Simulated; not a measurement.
The reference is SnSe2 in the CdI2 type structure (space group P-3m1, No. 164; a = 3.826 Å, c = 6.231 Å; layered, stacked along the Cartesian z axis).

Structures relaxed with Kohn–Sham DFT with the r2SCAN+rVV10 functional, run with PAW and 500 eV plane waves, spin-orbit coupling left out.

Base:

Simulated powder pattern, Cu Kα1, λ = 1.54056 Å (kinematic, ideal powder, no thermal factors, no anomalous dispersion; the 10 strongest lines at most, above 2 %, up to 2θ = 90°):

| 2θ (°) | I/Imax (%) | hkl |
|---|---|---|
| 14.20 | 42 | (001) |
| 30.53 | 100 | (011) |
| 39.68 | 57 | (102) |
| 47.49 | 33 | (110) |
| 51.92 | 21 | (103) |
| 57.52 | 16 | (201) |
| 63.55 | 14 | (022) |
| 77.72 | 13 | (121) |
| 79.24 | 14 | (114) |
| 83.05 | 13 | (212) |

It is then changed as follows: the cell is scaled by 1.0532 in all directions, atoms relaxed at fixed cell.

After the change:

Simulated powder pattern, Cu Kα1, λ = 1.54056 Å (kinematic, ideal powder, no thermal factors, no anomalous dispersion; the 10 strongest lines at most, above 2 %, up to 2θ = 90°):

| 2θ (°) | d (Å) | I/Imax (%) | hkl |
|---|---|---|---|
| 13.48 | 6.562 | 63 | (001) |
| 28.96 | 3.081 | 100 | (011) |
| 37.60 | 2.390 | 63 | (012) |
| 44.96 | 2.015 | 37 | (110) |
| 47.15 | 1.926 | 16 | (111) |
| 49.11 | 1.853 | 28 | (103) |
| 54.36 | 1.686 | 17 | (201) |
| 60.00 | 1.541 | 16 | (202) |
| 74.53 | 1.272 | 14 | (114) |
| 78.02 | 1.224 | 15 | (122) |

The indices refer to the base's conventional cell; one index is shown for lines that coincide.

The cells carry an imposed strain or load. Whether these cells are dynamically stable was not tested.
